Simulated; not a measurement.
# Response to strain in ZnS

The parent structure is ZnS in the zinc blende structure (space group F-43m, No. 216; a = 5.357 Å). Axes: x, y, z lie along the cube axes.

Strains are applied to the cell and any free atomic positions relax; under biaxial strain the out-of-plane vector relaxes too.

All numbers come from PBEsol, without spin-orbit coupling.

Notes on the quantities. energy relative to the base: free energy F.

```tsv
variant	band gap	shortest interatomic distance	out-of-plane strain	energy relative to the base
base	2.09 eV	4.383 bohr	–	0 meV/atom
biaxial strain −2.50 %, plane normal [111], relaxed out of plane	2.10 eV	4.329 bohr	[?]	+12 meV/atom
biaxial strain −2.08 %, plane normal [111], relaxed out of plane	2.11 eV	4.337 bohr	+1.39 %	+8.5 meV/atom
biaxial strain −1.25 %, plane normal [111], relaxed out of plane	2.11 eV	[?]	+0.82 %	+3.0 meV/atom
biaxial strain −0.83 %, plane normal [111], relaxed out of plane	2.10 eV	4.364 bohr	+0.54 %	+1.3 meV/atom
biaxial strain −0.42 %, plane normal [111], relaxed out of plane	2.10 eV	4.373 bohr	[?]	+0.3 meV/atom
biaxial strain +0.42 %, plane normal [111], relaxed out of plane	2.04 eV	4.386 bohr	-0.28 %	+0.3 meV/atom
biaxial strain +1.25 %, plane normal [111], relaxed out of plane	1.94 eV	4.391 bohr	-0.79 %	+3.0 meV/atom
biaxial strain +2.08 %, plane normal [111], relaxed out of plane	1.84 eV	4.394 bohr	-1.31 %	+8.0 meV/atom
biaxial strain +2.50 %, plane normal [111], relaxed out of plane	1.79 eV	[?]	-1.56 %	+12 meV/atom
```

### Question
What belongs in the blanks?

### Answer

- biaxial strain −2.50 %, plane normal [111], relaxed out of plane, out-of-plane strain: +1.68 %
- biaxial strain −1.25 %, plane normal [111], relaxed out of plane, shortest interatomic distance: 4.355 bohr
- biaxial strain −0.42 %, plane normal [111], relaxed out of plane, out-of-plane strain: +0.27 %
- biaxial strain +2.50 %, plane normal [111], relaxed out of plane, shortest interatomic distance: 4.396 bohr

No phonon test of stability was made.
